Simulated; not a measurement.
The starting structures come from a database of crystals and need not be the phases stable at ambient conditions.

By PBEsol, the system below comes out a metal.

Number of open channels a spin (the run has no spin polarisation) at the Fermi level over the two-dimensional zone of Ca (I4/mmm, 1 atom a cell, 42.7 Å³ an atom), current along the normal of (100), in fractions of the in-plane reciprocal vectors; no spin-orbit coupling.

Level of theory: PBEsol (plane waves, PAW).

```
|5755000555555555000557|
|5575000555555555000575|
|5557500555555555005755|
|0005750055555550057500|
|0000575505555505575000|
|0000055555000555550000|
|5550055255505552550055|
|5555505525555525505555|
|5555555522222225555555|
|5555550552222255055555|
|5555550552222255055555|
|5555550552222255055555|
|5555555522222225555555|
|5555505525555525505555|
|5550055255505552550055|
|0000055555000555550000|
|0000575505555505575000|
|0005750055555550057500|
|5557500555555555005755|
|5575000555555555000575|
|5755000555555555000557|
|9555005555555555500555|
```
Scale: ten equal steps from 0 (start of '0') to 4 (end of '9'), in the order '0123456789'; x runs from -0.500 to 0.455, y from -0.500 (bottom) to 0.455 (top).

Q: The cell's area is 19.37 Å². Estimate the mean number of channels and the conductance per area of one spin.

A: Mean 1.49 channels, 24 % of the zone closed; G/A = 3.874 × 10⁻⁵ S × 1.49 / 19.37 Å² = 0.30 × 10¹⁵ S/m².
